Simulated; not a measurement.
## ZnCu2GeS4: element substitutions

The reference is ZnCu₂GeS₄ (space group I-4, No. 82).

```
ZnCu2GeS4
1.0
   -2.67989     2.67989     5.32512
    2.67989    -2.67989     5.32512
    2.67989     2.67989    -5.32512
Cu Zn Ge S
2 1 1 4
Direct
  0.00000   0.00000   0.00000
  0.75000   0.25000   0.50000
  0.25000   0.75000   0.50000
  0.50000   0.50000   0.00000
  0.62882   0.61986   0.49515
  0.12470   0.13367   0.50485
  0.38014   0.87530   0.00897
  0.86633   0.37118   0.99103
```

Each row replaces one element on all its sites; cell and atoms are relaxed.

Levels (PAW): PBE (420 eV, no spin-orbit coupling); PBEsol (420 eV, spin-orbit coupling left out).

The base cell above is that of PBE; each level relaxes its own structures.

```tsv
case	c/a ratio, PBE	c/a ratio, PBEsol
Ge → Sn	2.000	2.001
S → O	1.913	?
Cu → Mn	1.972	?
```

Task: Some entries are withheld; estimate them.

Result: 
- S → O, c/a ratio, PBEsol: 1.927
- Cu → Mn, c/a ratio, PBEsol: 1.957

The two levels differ by at most about 0.015. They put the cases in the same order.

No phonon test of stability was made. As relaxed here, ZnCu2GeO4 is a hypothetical phase, not in the database extracts checked. For Cu → Mn, the relaxations began with the two Mn moments in the cell parallel, and the final runs started with them antiparallel, at both levels; PBE ends with about 3.8 μB on each, still antiparallel. This cell is made by substitution, and its charge balance would ask for Mn(I), which is unusual in a sulfide. No Hubbard U is applied and the magnetic state is the run's own (ZnCu2GeO4 not spin-polarised); magnetic orders that need larger cells were not tried and can change the c/a ratio. Spin-polarised in the final run: PBE Mn2ZnGeS4 and PBEsol Mn2ZnGeS4; the other runs are not.
